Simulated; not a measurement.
InP: response to strain

The reference is InP in the zinc blende structure (space group F-43m, No. 216; a = 5.959 Å). Axes: x, y, z lie along the cube axes.

Strains are applied to the cell and any free atomic positions relax; under biaxial strain the out-of-plane vector relaxes too.

The values are results of PBE (plane waves to 420 eV, PAW, scalar-relativistic without spin-orbit coupling), not measurements.

```csv
variant,electron mass,volume per atom
base,0.037 mₑ (at Γ),26.46 Å³
"biaxial strain −0.72 %, plane normal [001], relaxed out of plane","0.042 mₑ out of plane, 0.038 mₑ in plane (at Γ)",26.28 Å³
isotropic strain −2.14 %,0.062 mₑ (at Γ),24.79 Å³
isotropic strain −1.36 %,0.053 mₑ (at Γ),25.39 Å³
isotropic strain −1.21 %,0.051 mₑ (at Γ),25.51 Å³
uniaxial strain ε_xx = −1.09 %,"0.039 mₑ along x, 0.042 mₑ across (at Γ)",26.17 Å³
uniaxial strain ε_yy = +1.74 %,"0.033 mₑ along y, 0.028 mₑ across (at Γ)",26.92 Å³
uniaxial strain ε_yy = +3.36 %,–,27.34 Å³
uniaxial strain ε_zz = −1.40 %,"0.040 mₑ along z, 0.044 mₑ across (at Γ)",26.08 Å³
tensor shear ε_xy = +1.22 %,–,26.45 Å³
```

The levels and masses belong to the bands next to the band gap. Effective masses come from finite differences of ±0.01 Å⁻¹. Whether these cells are dynamically stable was not tested.

The program is an electronic-structure code.
